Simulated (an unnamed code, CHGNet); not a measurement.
# Ru (hcp), prismatic {10-10} plane, cut in the gap of 0.79 Å, slip along 1/3<11-20>

One fault in a tilted periodic cell of 12 layers (14.143 Å high, held); atoms relax along the normal alone, which with the held height raises the peaks somewhat. Slip vector 2.722 Å long. Levels: PBE (unnamed code, plane waves, PAW) and the machine-learned potential CHGNet 0.3.0.

Scalar-relativistic, no spin-orbit coupling.

```csv
fraction of slip,CHGNet γ (mJ/m²),PBE γ (mJ/m²)
0.000,0,0
0.083,106,320
0.167,455,1100
0.250,874,…
0.333,1310,2520
0.417,1680,…
0.500,1830,3060
0.583,1680,…
0.667,1310,2520
0.750,874,…
0.833,455,1100
0.917,106,322
```

Problem. What belongs in the gaps?

Solution. 
- 0.250, PBE γ (mJ/m²): 1940
- 0.417, PBE γ (mJ/m²): 2910
- 0.583, PBE γ (mJ/m²): 2910
- 0.750, PBE γ (mJ/m²): 1930

At the PBE peak CHGNet gives 60 % of the PBE energy.
